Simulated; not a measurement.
**GaN, element substitutions**

Start from GaN in the zinc blende structure (space group F-43m, No. 216; a = 4.549 Å).

Each row replaces one element on all its sites; cell and atoms are relaxed.

Levels (PAW): PBE (420 eV, no SOC); PBEsol (420 eV, no spin-orbit coupling).

The base cell above is that of PBE; each level relaxes its own structures.

| case | shortest interatomic distance, PBE | shortest interatomic distance, PBEsol |
|---|---|---|
| N → Sb | 2.691 Å | 2.646 Å |
| Ga → B | 1.570 Å | 1.561 Å |
| Ga → Al | 1.907 Å | 1.896 Å |

PBE lies above PBEsol in every row, by 0.008 Å to 0.044 Å. They put the cases in the same order.

No phonon test of stability was made. The final runs are not spin-polarised. This is not the structure that GaN has at room temperature and ambient pressure. This is not the structure that AlN has at room temperature and ambient pressure.
